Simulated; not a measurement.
Base system: Rb in the bcc (W type) structure (space group Im-3m, No. 229; a = 5.6710 Å). Axes: x, y, z lie along the cube axes.

Method: PBE, PAW, cutoff 420 eV, spin-orbit coupling left out.

For the base:

```
Property  Value
--------  -----
Band gap   zero
```

Perturbation: a free-standing slab of 2 layers (2 atoms, 1 a layer) is cut normal to [110], with 15 Å of vacuum and the in-plane cell held at bulk; forces were under the threshold from the start, so the atoms kept their bulk positions.

Estimate the effect on the excess energy per area of both faces and band gap.

The excess energy per area of both faces (slab less bulk energy over the cell's area: twice a surface energy) amounts to 0.16 J/m²; the band gap stays zero.

Slab and bulk use different k-meshes, which limits the precision of the excess energy. No phonon test of stability was made. The final runs are not spin-polarised.
